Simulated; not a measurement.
A computed series for WC: point defects

Start from a 20-atom supercell of WC (space group P-6m2, No. 187; a = 2.899 Å, c = 2.828 Å) at its relaxed geometry.

One neutral defect a cell, atoms relaxed at fixed cell.

All numbers come from PBEsol (PAW, no spin-orbit coupling), earlier PAW set.

```json
[
 {"case": "perfect supercell", "largest displacement of a host atom from its site in the perfect cell": "–", "pressure": "0.0 GPa"},
 {"case": "H interstitial (started 1.82 Å from the nearest host atom)", "largest displacement of a host atom from its site in the perfect cell": "0.05 Å", "pressure": "4.2 GPa"},
 {"case": "W on a C site (antisite)", "largest displacement of a host atom from its site in the perfect cell": "0.30 Å", "pressure": "33.5 GPa"},
 {"case": "Pb on a C site, started on the ideal site", "largest displacement of a host atom from its site in the perfect cell": "0.23 Å", "pressure": "42.2 GPa"}
]
```

In so small a cell the defect repeats every few ångströms: this is an ordered compound, not a dilute defect. The Pb defect started with all atoms on ideal sites, but the supercell with the defect has no symmetry (P1), so none held the atoms in place; the H and W defects started slightly shaken. All final runs are without spin polarisation.
